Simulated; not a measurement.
SrF2 (Fm-3m), PBEsol, rigid bands. Band gap 6.90 eV, N_c = 9.26e18 cm⁻³ and N_v = 1.01e21 cm⁻³ at 300 K, conductivity masses of 0.517 mₑ (electrons) and 2.82 mₑ (holes). Take k_BT = 0.02585 eV.

**Question.** A film of it is 3 nm thick. Estimate the confinement energies in an infinite well.

**Answer.** ħ²π²/(2m t²) = 0.376 eV·nm²/(m/mₑ × t²) gives 80.8 meV for electrons and 14.8 meV for holes, so the gap would widen to about 7.00 eV. Finite barriers and nonparabolic bands lower this, and with several valleys or bands the heaviest mass along the normal sets the lowest level, not this average.

**Question.** Find the intrinsic carrier density and the intrinsic Fermi level.

**Answer.** n_i = √(N_c N_v) exp(−E_g/2k_BT) = 9.67e19 × exp(−133.45) = 1.1e-38 cm⁻³. The level lies (k_BT/2) ln(N_v/N_c) = 61 meV from mid-gap (positive towards the conduction band). Each 0.1 eV added to the gap lowers n_i by a factor of 6.9.

**Question.** What thermal injection velocity √(2k_BT/πm) limits a ballistic channel?

**Answer.** 7.48e6 cm/s for electrons and 3.20e6 cm/s for holes, a ratio of √(m_h/m_e) = 2.34, for dilute carriers.

Rigid bands with the computed gap; masses take one relaxation time for all states. Spin-orbit coupling is left out; where it splits the top of the valence band, N_v and the p-type Seebeck coefficient come out somewhat high without it.
